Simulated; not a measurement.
# TeO2 in the fluorite structure (space group Fm-3m, No. 225; a hypothetical phase, not in the database extracts checked)

TeO2 is modelled in the cubic space group Fm-3m (No. 225), the fluorite structure, Pearson symbol cF12. Lattice parameters: a = 5.324 Å, b = 5.324 Å, c = 5.324 Å, α = 90.00°, β = 90.00°, γ = 90.00°. Te on 4a sees 8 O at 2.305 Å (cubic). O on 8c has 4 Te at 2.305 Å (tetrahedral). (Neighbours: up to the widest gap in distance over summed covalent radii, below 1.35, at either atom.)
(The calculation used a cell of 3 atoms; values per cell refer to that cell.)

Computed with PBEsol (PAW, no spin-orbit coupling). k-mesh 11×11×11 (Γ-centred); smearing 0.05 eV (Fermi–Dirac).

| Item | Value |
|---|---|
| Volume per atom | 12.57 Å³ |
| Density | 7.03 g/cm³ |
| Band gap | 0.73 eV, indirect, L → Γ–X (60 % along) |
| Electron mass | 0.82 mₑ along k, 0.22 mₑ across |
| Hole mass | 0.92 mₑ along k, 1.2 mₑ across |
| Lowest conduction-band minimum above the VBM | a point along ⟨100⟩, about 0.7 Å⁻¹ from Γ 0.73 eV |
| Total energy | -2673.480 eV/atom (σ→0; compares only within this code and set-up) |

Spin-orbit coupling, missing from the scalar runs, can matter with Te. Effective masses come from finite differences of ±0.01 Å⁻¹. Along k means along the line from Γ to the band edge. No phonon test of stability was made.
